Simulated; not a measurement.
**A computed series for LiF: pressure series**

The reference is LiF in the rock salt structure (space group Fm-3m, No. 225; a = 4.008 Å).

Cell and atoms are relaxed at each pressure.

Computed with PBEsol (PAW, scalar-relativistic without spin-orbit coupling).

```json
[
 {"case": "base", "band gap": "9.05 eV", "electron mass": "0.88 mₑ (at Γ)", "lattice parameter a": "7.574 bohr"},
 {"case": "pressure −2 GPa", "band gap": "8.79 eV", "electron mass": "0.87 mₑ (at Γ)", "lattice parameter a": "7.648 bohr"},
 {"case": "pressure −1 GPa", "band gap": "8.93 eV", "electron mass": "0.88 mₑ (at Γ)", "lattice parameter a": "7.609 bohr"},
 {"case": "pressure 0.3 GPa", "band gap": "9.09 eV", "electron mass": "0.89 mₑ (at Γ)", "lattice parameter a": "7.563 bohr"},
 {"case": "pressure 0.7 GPa", "band gap": "9.13 eV", "electron mass": "0.89 mₑ (at Γ)", "lattice parameter a": "7.550 bohr"},
 {"case": "pressure 1.5 GPa", "band gap": "9.23 eV", "electron mass": "0.90 mₑ (at Γ)", "lattice parameter a": "7.524 bohr"},
 {"case": "pressure 3 GPa", "band gap": "…", "electron mass": "…", "lattice parameter a": "…"},
 {"case": "pressure 7.5 GPa", "band gap": "9.87 eV", "electron mass": "0.95 mₑ (at Γ)", "lattice parameter a": "7.358 bohr"},
 {"case": "pressure 10 GPa", "band gap": "10.11 eV", "electron mass": "0.97 mₑ (at Γ)", "lattice parameter a": "7.301 bohr"}
]
```

Task: Some entries are withheld; estimate them.

Result: 
- pressure 3 GPa, band gap: 9.40 eV
- pressure 3 GPa, electron mass: 0.91 mₑ (at Γ)
- pressure 3 GPa, lattice parameter a: 7.477 bohr

Load acts through the strain it causes; cell and atoms are relaxed under it. Effective masses come from finite differences of ±0.01 Å⁻¹. No phonon test of stability was made. Competing high-pressure phases were not computed.
